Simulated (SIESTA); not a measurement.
## Worked example: self-consistent single point of Si (Cmcm, 4 atoms in the cell) in SIESTA

Method of the run: GGA PBE, numerical atomic orbitals DZP, PseudoDojo PBE standard norm-conserving potentials (rewritten from UPF to PSML) (SIESTA).

The input file:

```
# files in the folder: Si.psml (PseudoDojo PBE standard)
SystemName  Si
SystemLabel siesta

NumberOfAtoms                4
NumberOfSpecies              1
%block ChemicalSpeciesLabel
  1 14 Si
%endblock ChemicalSpeciesLabel
LatticeConstant              1.0 Ang
%block LatticeVectors
     1.724015000   -5.189945000    0.000000000
     1.724015000    5.189945000    0.000000000
     0.000000000    0.000000000    3.477530000
%endblock LatticeVectors
AtomicCoordinatesFormat      ScaledCartesian
%block AtomicCoordinatesAndAtomicSpecies
     1.724015000   -4.215688525    2.608147500  1
     1.724015000    4.215688525    0.869382500  1
     1.724015000   -1.708737492    2.608147500  1
     1.724015000    1.708737492    0.869382500  1
%endblock AtomicCoordinatesAndAtomicSpecies

XC.functional                GGA
XC.authors                   PBE
PAO.BasisSize                DZP
PAO.EnergyShift              0.005 Ry
MeshCutoff                   300 Ry
%block kgrid.MonkhorstPack
    7   0   0  0.5
    0   7   0  0.5
    0   0   7  0.5
%endblock kgrid.MonkhorstPack
OccupationFunction           FD
ElectronicTemperature        100.0 meV

MaxSCFIterations             150
SCF.Mixer.Method             Pulay
SCF.Mixer.Weight             0.1
SCF.Mixer.History            8
SCF.DM.Tolerance             1.0E-05
Diag.ParallelOverK           true
WriteForces                  true
Charge.Mulliken              end
```

The program printed (abridged):

```
reinit: Reading from file input.fdf

reinit: System Name: Si
reinit: System Label: siesta

coor:   Atomic-coordinates input format  =     Cartesian coordinates
coor:                                          (in units of alat)

siesta: Atomic coordinates (Bohr) and species
siesta:      3.25792  -7.96650   4.92868  1        1
siesta:      3.25792   7.96650   1.64289  1        2
siesta:      3.25792  -3.22905   4.92868  1        3
siesta:      3.25792   3.22905   1.64289  1        4

siesta: System type = bulk

initatomlists: Number of atoms, orbitals, and projectors:      4    52    72

siesta: ******************** Simulation parameters ****************************
redata: Spin configuration                          = none
redata: Time-Reversal Symmetry                      = T
redata: Number of Atomic Species                    =        1
redata: Mesh Cutoff                                 =   300.0000 Ry
redata: Net charge of the system                    =     0.0000 |e|
redata: Min. number of SCF Iter                     =        0
redata: Max. number of SCF Iter                     =      150
redata: SCF convergence failure will abort job
redata: SCF mix quantity                            = Hamiltonian
redata: Mix DM or H after convergence               =   F
redata: Recompute H after scf cycle                 =   F
redata: Mix DM in first SCF step                    =   T
redata: No kicks to SCF
redata: DM Mixing Weight for Kicks                  =     0.5000
redata: Require Harris convergence for SCF          =   F
redata: Harris energy tolerance for SCF             =     0.000100 eV
redata: Require DM convergence for SCF              =   T
redata: DM tolerance for SCF                        =     0.000010
redata: Require EDM convergence for SCF             =   F
redata: EDM tolerance for SCF                       =     0.001000 eV
redata: Require H convergence for SCF               =   T
   [... lines left out ...]
diag: Parallel distribution                         =     1 x     1
diag: Used triangular part                          = Lower
diag: Absolute tolerance                            =  0.100E-15
diag: Orthogonalization factor                      =  0.100E-05
diag: Memory factor                                 =  1.0000

superc: Internal auxiliary supercell:     7 x     7 x     5  =     245
superc: Number of atoms, orbitals, and projectors:    980  12740  17640

                        Single-point calculation

superc: Internal auxiliary supercell:     7 x     7 x     5  =     245
superc: Number of atoms, orbitals, and projectors:    980  12740  17640

outcell: Unit cell vectors (Ang):
        1.724015   -5.189945    0.000000
        1.724015    5.189945    0.000000
        0.000000    0.000000    3.477530

outcell: Cell vector modules (Ang)   :    5.468798    5.468798    3.477530
outcell: Cell angles (23,13,12) (deg):     90.0000     90.0000    143.2487
outcell: Cell volume (Ang**3)        :     62.2307
new_DM -- step:     1
Initializing Density Matrix...

Attempting to read DM from file... Failed...
DM filled with atomic data:

InitMesh: MESH = 60 x 60 x 64 = 230400
InitMesh: Mesh cutoff (required, used) =   300.000   369.385 Ry

stepf: Fermi-Dirac step function
        iscf     Eharris(eV)        E_KS(eV)     FreeEng(eV)     dDmax    Ef(eV) dHmax(eV)
   scf:    1     -444.253155     -458.213478     -458.285141  0.927413 -4.987762  0.220914
   scf:    2     -458.223833     -458.218766     -458.290652  0.005947 -4.991951  0.188104
   scf:    3     -458.236956     -458.229820     -458.302670  0.027322 -5.012105  0.042262
   scf:    4     -458.230771     -458.230335     -458.303401  0.012555 -5.022556  0.021778
   scf:    5     -458.230473     -458.230413     -458.303555  0.008028 -5.028849  0.004064
   scf:    6     -458.230443     -458.230429     -458.303560  0.000417 -5.028953  0.002030
   scf:    7     -458.230408     -458.230419     -458.303564  0.001204 -5.029502  0.000538
   scf:    8     -458.230414     -458.230417     -458.303564  0.000077 -5.029371  0.000098
   scf:    9     -458.230416     -458.230416     -458.303564  0.000016 -5.029366  0.000138
   scf:   10     -458.230417     -458.230417     -458.303564  0.000015 -5.029334  0.000006
   scf:   11     -458.230417     -458.230417     -458.303564  0.000001 -5.029334  0.000002
SCF Convergence by DM+H criterion
max |DM_out - DM_in|         :     0.0000014368
max |H_out - H_in|      (eV) :     0.0000023942
SCF cycle converged after 11 iterations

Using DM_out to compute the final energy and forces

siesta: E_KS(eV) =             -458.2304

siesta: E_KS - E_eggbox =      -458.2304

siesta: Atomic forces (eV/Ang):
     1   -0.000000   -0.078032    0.000000
     2    0.000000    0.078032    0.000000
     3    0.000000    0.091617    0.000000
     4    0.000000   -0.091617   -0.000000
   Tot    0.000000   -0.000000    0.000000
   Max    0.091617
   Res    0.049130    sqrt( Sum f_i^2 / 3N )
   Max    0.091617    constrained

Stress tensor Voigt[x,y,z,yz,xz,xy] (kbar):      -15.30      -30.40        8.25        0.00       -0.00        0.00
(Free)E + p*V (eV/cell)     -457.8187
Target enthalpy (eV/cell)     -458.3036

siesta: Program's energy decomposition (eV):
siesta: Ebs     =      -167.568540
siesta: Eions   =       775.718621
siesta: Ena     =       246.379155
siesta: Ekin    =       167.064045
siesta: Enl     =        62.457415
siesta: Eso     =         0.000000
siesta: Edftu   =         0.000000
siesta: DEna    =        10.306462
siesta: DUscf   =         0.239592
siesta: DUext   =         0.000000
siesta: Ex      =      -146.708382
siesta: Ec      =       -22.250083
siesta: Exc     =      -168.958465
siesta: Eharris =      -458.230417
siesta: Etot    =      -458.230417
siesta: FreeEng =      -458.303564

siesta: Atomic forces (eV/Ang):
siesta:      1   -0.000000   -0.078032    0.000000
siesta:      2    0.000000    0.078032    0.000000
siesta:      3    0.000000    0.091617    0.000000
siesta:      4    0.000000   -0.091617   -0.000000
siesta: ----------------------------------------
siesta:    Tot    0.000000   -0.000000    0.000000

siesta: Stress tensor (static) (eV/Ang**3):
siesta:    -0.009552    0.000000    0.000000
siesta:     0.000000   -0.018972    0.000000
siesta:    -0.000000    0.000000    0.005150

siesta: Cell volume =         62.230699 Ang**3

siesta: Pressure (static):
siesta:                Solid            Molecule  Units
siesta:           0.00008486          0.00006474  Ry/Bohr**3
siesta:           0.00779145          0.00594445  eV/Ang**3
siesta:          12.48327747          9.52405145  kBar

mulliken: Atomic and Orbital Populations:

Species: Si
Atom  Qatom  Qorb
               3s      3s      3py     3pz     3px     3py     3pz     3px
               3Pdxy   3Pdyz   3Pdz2   3Pdxz   3Pdx2-y2
   1  4.024   1.229   0.172   0.115   0.134   0.233   0.488   0.481   0.399
              0.121   0.183   0.121   0.187   0.160
   2  4.024   1.229   0.172   0.115   0.134   0.233   0.488   0.481   0.399
   [... 5 lines left out ...]

mulliken: Qtot =       16.000

Mulliken Atomic Populations:
Atom #   charge [q] valence [e]  Species
     1    -0.023520    4.023520  Si
     2    -0.023520    4.023520  Si
     3     0.023520    3.976480  Si
     4     0.023520    3.976480  Si
 Total     0.000000
```

The run converged in 11 iterations.

The starting cell comes from a database of computed structures (which also holds hypothetical and non-ambient phases and stackings), without a prior relaxation at this level. Values carry the incompleteness of an atom-centred basis.

Cost on one core of a shared machine: roughly 70 s.
